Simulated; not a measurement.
Worked calculations on one periodic cell of amorphous Zr40O80: Zr40O80, 120 atoms, volume 1479.5 Å³, made by a melt-quench on the CHGNet potential and relaxed with DFT. O atoms were pushed apart under 1.9 Å during the dynamics, to hinder bonds among them. It is a model cell: composition and starting density were chosen by hand, and all elements were melted together. These are PBE, scalar-relativistic without spin-orbit coupling (plane waves to 420 eV, PAW) values and carry that method's errors. Sampling: a 2×2×2 Γ-centred mesh; Fermi-Dirac width 0.02 eV; no spin polarisation. Its volume was relaxed, its shape was free, and it stands at a mean pressure of 0.0 GPa with stress components up to 0.0 GPa; the relaxation ran on the zone centre alone. Its density went from a set 5.47 to 5.53 g/cm³. The cell is small and was quenched far faster than a real film, so it is one sample of the glass.

Total energies at the same level (extrapolated to zero smearing): the glass cell -212940.564 eV at 0.0 GPa; monoclinic ZrO2, relaxed, -21296.1357 eV for 12 atoms.

**Question.** How much energy would crystallisation to that phase release at 0 K?

**Answer.** Per atom: -212940.564/120 − (-21296.1357/12) = -1774.5047 − (-1774.6780) = +0.1733 eV. A formula unit has 3 atoms, so this is 3 × 0.1733 = 0.520 eV, or 50 kJ/mol (1 eV = 96.485 kJ/mol). Read it as an upper bound for a slowly cooled glass; no measured value is set beside it.

**Question.** Count formal charges (Zr +4, O -2). What does the count lead one to expect at the Fermi level, and what does the calculation give?

**Answer.** 40 × (+4) + 80 × (-2) = 0. The charges balance, so the anion-derived valence states can be full and a gap can open. On this mesh the highest filled and lowest empty level lie 3.22 eV apart, the PBE gap of this cell, with a localised state at one edge or both.
